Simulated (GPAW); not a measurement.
## A short convergence ladder for I (Cmce, 4 atoms in the cell)

```yaml
crystal:
  lattice:
    - [2.40218, -3.64590, 0.00000]
    - [2.40218, 3.64590, 0.00000]
    - [0.00000, 0.00000, 9.81937]
  atoms:
    - { symbol: I, position: [0.84600, 0.84600, 0.88300] }
    - { symbol: I, position: [0.65400, 0.65400, 0.38300] }
    - { symbol: I, position: [0.34600, 0.34600, 0.61700] }
    - { symbol: I, position: [0.15400, 0.15400, 0.11700] }
```

Base method: PBE, GPAW PAW datasets PBE (gpaw-data 1.0.1) (plane waves; GPAW 25.7.0).

Base settings: mode = pw; ecut = 600 eV; xc = PBE; kpts = 3 3 1; mesh shift (steps) = 0 0 0; occupations.name = fermi-dirac; occupations.width = 0.02 eV; nbands = -4; convergence.density = 1e-05 e/electron; convergence.energy = 1e-05 eV/electron.

Core times come from one kind of shared machine, to one figure; runs under 30 s give none. Their noise can hide the cost of added relaxation steps, so the step count is the better guide to cost.

**The force threshold of a relaxation**

On I (Cm, 4 atoms in the cell): one atom moved by 0.15 angstrom.

In this ladder: optimizer = BFGS.

The mesh stays at the base's, so the ladder's end is converged at best in this setting alone.

Only quantities that move along the ladder and can be compared are tabulated; the gap is left out on so coarse a mesh.

```tsv
fmax	free energy less the last step's (meV/atom)	largest force left (eV/Å)	relaxation steps	core time / last (rough)
0.2 eV/Å	4.13	0.1808	4	0.3
0.1 eV/Å	0.21	0.0871	11	1
0.05 eV/Å	0.06	0.0339	12	1
0.03 eV/Å	0.03	0.0191	13	1
0.02 eV/Å	0.03	0.0191	13	1
0.01 eV/Å	0.00	0.0090	17	1
0.005 eV/Å	0.00	0.0028	18	1
0.002 eV/Å	0.00	0.0012	19	1
0.001 eV/Å	0.00	0.0005	23	1
```

Coarsest fmax that holds the largest force left within 0.005 eV/Å of the last step, with all finer ones: 0.005 eV/Å; the step before is off by 0.0085 eV/Å.

Coarsest fmax that holds the free energy within 0.05 meV/atom of the last step, with all finer ones: 0.03 eV/Å; the step before is off by 0.06 meV/atom.

On the base run: the starting cell has typed, rounded lattice constants, without a prior relaxation at this level. Its lattice was rescaled by up to half a per cent.
